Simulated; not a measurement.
Base system: HfS2 in the CdI2 type structure (space group P-3m1, No. 164; a = 3.547 Å, c = 5.577 Å; layered, stacked along the Cartesian z axis). Axes: x lies along a and z along c of the hexagonal cell.

The values are results of an electronic-structure code, PBEsol-D3(BJ), PAW, cutoff 420 eV, no spin-orbit coupling, not measurements.

Before the change:

- Valence-band top at Γ: 0.00, -0.29, -0.29 eV
- Hole mass: 0.18 mₑ along c, 3.0 mₑ across (at Γ)
- Smallest direct gap: 1.50 eV

Modification: uniaxial strain ε_zz = −1.00 %, all other strain components held at zero; the atoms relax in the strained cell.

Question: How does this affect the valence-band top at Γ, hole mass and smallest direct gap?

Answer: The valence-band top at Γ (three highest levels, from the VBM) goes from 0.00, -0.29, -0.29 eV to 0.00, -0.36, -0.36 eV; the hole mass changes from 0.18 mₑ along c, 3.0 mₑ across (at Γ) to 0.17 mₑ along z, 2.0 mₑ across (at Γ); the smallest direct gap drops by 0.04 eV, from 1.50 eV to 1.46 eV.

With Hf present, leaving out spin-orbit coupling can change the band edges. Effective masses come from finite differences of ±0.01 Å⁻¹. Stability against distortions was not tested.
